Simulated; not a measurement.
Results of revPBE (PAW) for CsCl-type TiCo.

Numerical settings: plane-wave cutoff 520 eV, 16×16×16 k mesh, Fermi–Dirac smearing 0.1 eV, perturbation theory, no spin polarisation, scalar-relativistic PAW data made under PBE.

Computed at the level's own relaxed cell.

CoTi is taken in the cubic space group Pm-3m (No. 221), the CsCl type structure, Pearson symbol cP2. Lattice parameters: a = b = c = 2.9897 Å, α = β = γ = 90.00°. Ti on 1a is coordinated by 8 Co at 2.589 Å and 6 Ti at 2.990 Å. Co on 1b is surrounded by 8 Ti at 2.589 Å and 6 Co at 2.990 Å. (Neighbours: up to the widest gap in distance over summed covalent radii, below 1.35, at either atom.)

Harmonic phonon frequencies (cm⁻¹; i marks an imaginary mode):

| q point | frequencies |
|---|---|
| Γ | 0 0 0 211 211 211 |
| X | (withheld) |
| M | (withheld) |
| R | 127 127 127 267 267 267 |

Task: Some entries are withheld; supply them.

Result: 
- X, frequencies: 127 127 153 153 171 308
- M, frequencies: 102 102 113 158 265 265

No imaginary mode appears at these points.
